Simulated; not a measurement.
Worked example: self-consistent single point of Zn₇Tc (Fm-3m, 8 atoms in the cell) in the unnamed code.

Method: PBEsol with spin-orbit coupling, PAW files (plane waves; the unnamed code).

```
Zn7Tc
1.0
    0.00000     3.82291     3.82291
    3.82291     0.00000     3.82291
    3.82291     3.82291     0.00000
Zn Tc
7 1
Cartesian
  0.00000   1.91145   1.91145
  1.91145   3.82291   1.91145
  3.82291   1.91145   1.91145
  1.91145   0.00000   1.91145
  1.91145   1.91145   3.82291
  1.91145   1.91145   0.00000
  3.82291   3.82291   3.82291
  0.00000   0.00000   0.00000
```

Reference input (self-consistent single point, DFT, PBEsol, plane waves, PAW files): basis.ecutwfc = 500 eV; kpoints.mp_grid.grid = 6 6 6; hamiltonian.xc = pbesol; hamiltonian.pseudopotentials = {kind: paw} (the program's default PAW files); scf.occupations.method = fermi_dirac; scf.occupations.width = 0.1 eV. This run's input differs from it in these lines:

Unnamed-code input:
```diff
@@ -20,3 +20,6 @@
   xc: pbesol
-  pseudopotentials: { paw: { folder: ./paw }, kind: paw }
+  pseudopotentials: { paw: { folder: ./paw }, kind: paw_fr }
+magnetization:
+  noncollinear: true
+  spin_orbit: true
 scf:
```

Log, with long lists cut:

```
SCF iter   1: F=—  HF=-28308.108938 eV  |F-HF|=—  |Δ(HF+E_count)|=         —  Δρ=8.67e-2  dr2=1.60e1  dr2_m=0.00e0 (ungated)  ethr=3.10e-3  |M|=0.00e0 ∫|m|=0.00e0 μB  |m|>n=0.0e0 m-floor=0.0e0 τ_xc=0.0e0  β_m=0.30  ⟨swp⟩=9.9  Hψ=5537  notcnv=0  defer=26
all-band conjugate gradients solve this SCF's bands
preconditioner: auto → Kerker (q_TF=auto, 2.674 Å⁻¹)
spin=Noncollinear: Kerker preconditioning applied to the charge; magnetization (m_x, m_y, m_z) channels mix plain (no charge-response kernel on spin).
   [... lines left out ...]
SCF iter  11: F=—  HF=-28305.410019 eV  |F-HF|=—  |Δ(HF+E_count)|=   5.43e-8  Δρ=1.18e-5  dr2=1.77e-7  dr2_m=0.00e0 (ungated)  ethr=1.33e-9  |M|=0.00e0 ∫|m|=0.00e0 μB  |m|>n=0.0e0 m-floor=0.0e0 τ_xc=0.0e0  β_m=0.75  ⟨swp⟩=2.0  Hψ=1619  notcnv=0  defer=108
SCF iter  12: F=-28305.410019 eV  HF=-28305.410019 eV  |F-HF|=5.48e-9  |Δ(HF+E_count)|=   1.92e-8  Δρ=2.30e-6  dr2=8.75e-9  dr2_m=0.00e0 (ungated)  ethr=1.01e-10  |M|=0.00e0 ∫|m|=0.00e0 μB  |m|>n=0.0e0 m-floor=0.0e0 τ_xc=0.0e0  ⟨swp⟩=11.9  Hψ=4086  notcnv=0
SCF 1 converged in 12 iterations: F = -28305.410019 eV  dr2 = 8.75e-9
Magnetization: |M| = 0.0000 μB,  M = (+0.0000, +0.0000, +0.0000) μB
Absolute magnetization: 0.0000 μB (∫|m|)
  site 0: m = (+0.0000, +0.0000, +0.0000) μB, |m| = 0.0000 μB  (R = 1.12 Å)
  site 1: m = (+0.0000, +0.0000, +0.0000) μB, |m| = 0.0000 μB  (R = 1.12 Å)
  site 2: m = (+0.0000, +0.0000, +0.0000) μB, |m| = 0.0000 μB  (R = 1.12 Å)
  site 3: m = (+0.0000, +0.0000, +0.0000) μB, |m| = 0.0000 μB  (R = 1.12 Å)
  site 4: m = (+0.0000, +0.0000, +0.0000) μB, |m| = 0.0000 μB  (R = 1.12 Å)
  site 5: m = (+0.0000, +0.0000, +0.0000) μB, |m| = 0.0000 μB  (R = 1.12 Å)
  site 6: m = (+0.0000, +0.0000, +0.0000) μB, |m| = 0.0000 μB  (R = 1.12 Å)
  site 7: m = (+0.0000, +0.0000, +0.0000) μB, |m| = 0.0000 μB  (R = 1.12 Å)
Free energy (F): -28305.410019 eV
   [... lines left out ...]
Fermi energy:    13.346488 eV
   [... lines left out ...]
  atom   1  Zn     0.00000000    -0.00000000     0.00000000
   [... zero for the other atoms too ...]
--- Stress (GPa, compression-positive) ---
       -1.976788       0.000000       0.000000
        0.000000      -1.976788       0.000000
        0.000000      -0.000000      -1.976788
  P = ⅓ Tr σ = -1.9768 GPa (-19.768 kbar)
  The stress holds the Pulay correction. Without it, at fixed plane waves, as pw.x and ABINIT print it: P = -2.0402 GPa
```

The run converged in 12 iterations. No starting moments were set, so the run was held non-magnetic: the zero moments in the log are imposed, and don't show that a magnetic state is absent. Against the reference run the pressure moves little (-1.96 to -1.98 GPa).

The starting cell comes from a database of computed structures (which also holds hypothetical and non-ambient phases and stackings), without a prior relaxation at this level. The unnamed code's pressure includes its estimate of the finite-basis (Pulay) stress.

Cost on one core of a shared machine: roughly 70 s.
